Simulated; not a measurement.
The slab is Si(100) 2x1 dimer surface, one row of 4 dimers, 5 layers, bottom layer H-capped and fixed, every top atom capped by H; cell 7.7 x 15.3 Å; two neighbouring H replaced by OH; about 5 Å thick over the host's atoms, 24 atoms held; the lower dihydride is canted and the layers over it are shifted sideways by a few tenths of an Å, alike in all states. The numbers are results of PBE-D3(BJ) (plane waves to 420 eV, PAW), not measurements. Sampling: 2x1x1 k points. The slab states were run without spin polarisation. No Hubbard U. Results hold for this slab, coverage and mesh. All energies are electronic energies at 0 K, without vibrations.

Step: DMZ, bound to one O-H group, takes the H of a neighbouring group, which it binds too. Start, atoms near the reaction:

```
atom     x (Å)   y (Å)   z (Å)
------  ------  ------  ------
H(30)    1.144   4.447   9.011
Si(32)   1.682   8.310   7.554
O(62)   -3.305   8.310   9.215
H(63)    3.502   8.336   9.688
O(64)    1.484   8.314   9.227
H(65)    0.726   7.813   9.605
Zn(a0)  -1.347   8.508  10.612
C(a1)   -1.588  10.336  11.198
H(a2)   -0.992  10.569  12.092
H(a3)   -1.273  11.023  10.399
H(a4)   -2.643  10.548  11.422
C(a5)   -0.862   6.643  10.239
H(a6)   -0.865   6.393   9.166
H(a7)    0.064   6.250  10.684
H(a8)   -1.686   6.062  10.682
```

An image on its path:

```
atom     x (Å)   y (Å)   z (Å)
------  ------  ------  ------
H(30)    1.161   4.432   9.004
Si(32)   1.627   8.368   7.636
O(62)   -2.978   8.284   9.166
H(63)    4.034   8.554   9.831
O(64)    1.097   8.518   9.174
H(65)    0.084   7.109   9.914
Zn(a0)  -0.484   9.088  10.005
C(a1)   -1.236  10.562  10.970
H(a2)   -0.620  10.750  11.859
H(a3)   -1.105  11.402  10.275
H(a4)   -2.290  10.499  11.255
C(a5)   -0.594   6.371  10.373
H(a6)   -1.059   5.819   9.552
H(a7)    0.062   5.735  10.970
H(a8)   -1.384   6.787  11.011
```

Problem. Which atoms feel the largest forces, and does the image come before the top or after it?

Solution. 
| atom | Fx | Fy | Fz (eV/Å) |
|---|---|---|---|
| Zn(a0) | 0.31 | 0.28 | -0.19 |
| H(65) | -0.17 | -0.25 | 0.14 |
| H(a7) | -0.08 | -0.24 | 0.09 |
The image lies after the top, -0.38 eV over the start.

Here DMZ is dimethylzinc.
